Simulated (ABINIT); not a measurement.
ABINIT run on WSi₂ (C11b structure, I4/mmm, lowered to I4mm by one displaced atom; 3 atoms in the cell): relaxation of the atoms.

Method: PBE, norm-conserving pseudopotentials (PseudoDojo nc-sr-05 PBE standard) (plane waves; ABINIT).

This input was run:

```
# WSi2, PseudoDojo nc-sr-05 PBE standard
pp_dirpath "./"
pseudos "Si.upf, W.upf"
acell 3*1.0 Angstrom
rprim
        -1.6001850000    1.6001850000    3.9032550000
         1.6001850000   -1.6001850000    3.9032550000
         1.6001850000    1.6001850000   -3.9032550000
natom 3
ntypat 2
znucl 14 74
typat 1 1 2
xcart
        -0.0000000000   -0.0000000000   10.0936531838
        -0.0000000000   -0.0000000000    4.9419755729
         0.0000000000    0.0000000000    0.0000000000
ecut 74 Ry
ixc 11
occopt 7
tsmear 0.1 eV
nband 16
kptopt 1
ngkpt 7 7 7
nshiftk 1
shiftk 0 0 0
nstep 100
tolvrs 1.0e-10
ionmov 2
ntime 40
tolmxf 0.00389
prtwf 0
prtden 0
enunit 1
```

The program printed (abridged):

```
--- !BeginCycle
solver: {iscf: 7, nstep: 100, nline: 4, wfoptalg: 0, }
tolerances: {tolvrs: 1.00E-10, }
...

     iter   Etot(hartree)      deltaE(h)  residm     vres2
 ETOT  1  -84.305801240886    -8.431E+01 9.264E-02 6.131E+01
 ETOT  2  -84.338917836424    -3.312E-02 3.858E-02 9.914E+01
 ETOT  3  -84.346515202260    -7.597E-03 5.517E-03 5.016E-01
 ETOT  4  -84.346546564481    -3.136E-05 4.054E-03 5.694E-02
 ETOT  5  -84.346550284074    -3.720E-06 1.350E-03 1.608E-03
 ETOT  6  -84.346550406405    -1.223E-07 1.297E-03 2.883E-05
 ETOT  7  -84.346550408908    -2.502E-09 5.931E-04 3.369E-07
 ETOT  8  -84.346550408937    -2.940E-11 6.530E-04 9.298E-10
 ETOT  9  -84.346550408937    -1.563E-13 2.366E-04 8.630E-11
 At SCF step    9       vres2   =  8.63E-11 < tolvrs=  1.00E-10 =>converged.

 Cartesian components of stress tensor (hartree/bohr^3)
  sigma(1 1)= -1.81759351E-04  sigma(3 2)=  0.00000000E+00
  sigma(2 2)= -1.81759351E-04  sigma(3 1)=  0.00000000E+00
  sigma(3 3)= -2.64602869E-04  sigma(2 1)=  0.00000000E+00

---OUTPUT-----------------------------------------------------------------------

 Cartesian coordinates (xcart) [bohr]
  0.00000000000000E+00  0.00000000000000E+00  1.00936531838000E+01
  0.00000000000000E+00  0.00000000000000E+00  4.94197557290000E+00
  0.00000000000000E+00  0.00000000000000E+00  0.00000000000000E+00
 Reduced coordinates (xred)
  6.84214997006197E-01  6.84214997006197E-01  0.00000000000000E+00
  3.34999998538039E-01  3.34999998538039E-01  0.00000000000000E+00
   [... lines left out ...]
 At Broyd/MD step   3, gradients are converged :
 Fermi (or HOMO) energy (eV) =  13.81210   Average Vxc (eV)= -12.63316
total_energy        : -8.43519576688209E+01
   [... lines left out ...]
     2        0.004849982647      0.004849982647     -0.000000000000
     3        0.006880087431      0.006880087431      0.000000000000

-Cartesian components of stress tensor (GPa)         [Pressure=  5.8690E+00 GPa]
- sigma(1 1)= -5.88054366E+00  sigma(3 2)=  0.00000000E+00
- sigma(2 2)= -5.88054366E+00  sigma(3 1)=  0.00000000E+00
- sigma(3 3)= -5.84604924E+00  sigma(2 1)=  0.00000000E+00

 Calculation completed.
```

The run met its force threshold, which is a loose one (tolmxf 0.00389 hartree/bohr).

Summary of the result:
- Free energy E − TS: -2295.33 eV
- Fermi level (on the code's own zero): 13.81 eV
- Pressure: 5.87 GPa
- Largest force (vector length): 0.146 eV/Å
- Relaxation steps: 3

The starting cell has typed, rounded lattice constants, without a prior relaxation at this level. Its lattice was rescaled by up to half a per cent. For this run, on top of that: one atom moved by 0.15 angstrom. Spin polarisation is off. The relaxation keeps the symmetry of its start. With the loose threshold it stopped short of the minimum, as the remaining force shows.

Cost on one core of a shared machine: roughly 5 min.
